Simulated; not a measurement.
## H interstitial in CoAl (Pm-3m)

Level of theory: PBE, PAW (plane waves to 420 eV). Set-up: 54-site cell; 4×4×4 shifted k-points; start: void with 2Al2Co nearest; no Hubbard U; energies good to tenths of an eV; the relaxation kept the symmetry of the starting site; relaxed from one start, so a lower configuration may exist.

Neighbours after relaxation, in Å: of the H atom: Co 1.53, Co 1.53, Al 2.04, Al 2.04, Al 2.06, Al 2.06.

The name describes the start; the neighbours show where the atoms ended.

```
charge         moment (μB)  point group  largest move off a lattice site (Å)
------  ------------------  -----------  -----------------------------------
0       not spin-polarised     near D4h                                 0.10
```

Point groups are those of the whole cell at tolerances of 0.03 and 0.1 Å ("near" where only the looser one holds); none is given for unsettled states.
